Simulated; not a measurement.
# A computed series for hypothetical R-3m Ga2O3: pressure series

Base system: Ga₂O₃ (space group R-3m, No. 166; a = 2.9881 Å, c = 22.8522 Å (hexagonal axes); a hypothetical phase, not in the database extracts checked).

Cell and atoms are relaxed at each pressure. The structure is layered, with O layers facing each other across a van der Waals gap. PBEsol was run without a dispersion correction, so the layer spacing at low pressure, and with it the steep early change of the band gap, is uncertain.

Levels (PAW): PBEsol (420 eV, no spin-orbit coupling); HSE06 (420 eV, no spin-orbit coupling).

Band gaps by level, all at the geometries relaxed with PBEsol:

```json
[
 {"case": "base", "PBEsol": "2.85 eV", "HSE06": "4.56 eV"},
 {"case": "pressure 0.3 GPa", "PBEsol": "2.71 eV", "HSE06": "4.42 eV"},
 {"case": "pressure 1.5 GPa", "PBEsol": "2.53 eV", "HSE06": "4.26 eV"},
 {"case": "pressure 3 GPa", "PBEsol": "2.43 eV", "HSE06": "4.17 eV"},
 {"case": "pressure 5 GPa", "PBEsol": "2.37 eV", "HSE06": "4.12 eV"}
]
```

Single points use the geometry relaxed with PBEsol. HSE06 gaps are upper bounds (no full band path). Load acts through the strain it causes; cell and atoms are relaxed under it. Stability against distortions was not tested. No other phases were tried under pressure.
